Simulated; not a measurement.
**A computed series for NaCl: thickness series**

The reference is NaCl in the rock salt structure (space group Fm-3m, No. 225; a = 5.696 Å). Axes: x, y, z lie along the cube axes.

Free-standing slabs (2 atom(s) a layer) normal to the z axis with 15 Å of vacuum; in-plane cell held at bulk.

Level of theory: PBE/PAW, scalar-relativistic without spin-orbit coupling.

Notes on the quantities. excess energy per area of both faces: slab less bulk energy over the cell's area: twice a surface energy; layer's space group: with vacuum.

```csv
variant,excess energy per area of both faces,band gap,gap character,layer's space group,thickness between the outermost nuclei
base,–,5.00 eV,–,–,–
1 layer,–,___,___,P4/mmm (No. 123),–
2 layers,___,4.99 eV,direct at Γ,P4/nmm (No. 129),2.96 Å
3 layers,0.29 J/m²,___,direct at Γ,P4/mmm (No. 123),5.77 Å
4 layers,0.29 J/m²,4.97 eV,direct at Γ,P4/nmm (No. 129),8.63 Å
5 layers,0.29 J/m²,4.97 eV,direct at Γ,P4/mmm (No. 123),11.48 Å
6 layers,0.29 J/m²,4.98 eV,direct at Γ,P4/nmm (No. 129),14.33 Å
7 layers,0.29 J/m²,4.98 eV,direct at Γ,P4/mmm (No. 123),17.18 Å
```

Some entries are withheld; estimate them.


- 1 layer, band gap: 4.71 eV
- 1 layer, gap character: indirect, M → Γ
- 2 layers, excess energy per area of both faces: 0.28 J/m²
- 3 layers, band gap: 4.96 eV

Slab and bulk use different k-meshes, which limits the precision of the excess energy. Whether these cells are dynamically stable was not tested. k-point labels follow each cell's own Brillouin zone.
